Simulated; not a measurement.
The reference is Be in the hcp (Mg type) structure (space group P6_3/mmc, No. 194; a = 2.2627 Å, c = 3.5664 Å; relaxed with 0.1 eV smearing). Axes: x lies along a and z along c of the hexagonal cell.

Calculations: Kohn–Sham DFT with the PBE functional, run with PAW and 420 eV plane waves, scalar-relativistic without spin-orbit coupling.

It is then changed as follows: tensor shear ε_xz = +1.43 % (engineering shear γ = 0.0286); the atoms relax in the strained cell.

Problem. Predict the stress tensor and what it implies for the stiffness.

Solution. Stress of the strained cell less that of the base (GPa, compression positive):
```
    0.0     0.0    -4.7
    0.0     0.0     0.0
   -4.7     0.0     0.3
```

Then −Δσ/γ with γ = 2ε = 0.0286 gives secant stiffness values (nonlinear terms included at this strain): C55 ≈ 166 GPa.

No phonon test of stability was made.
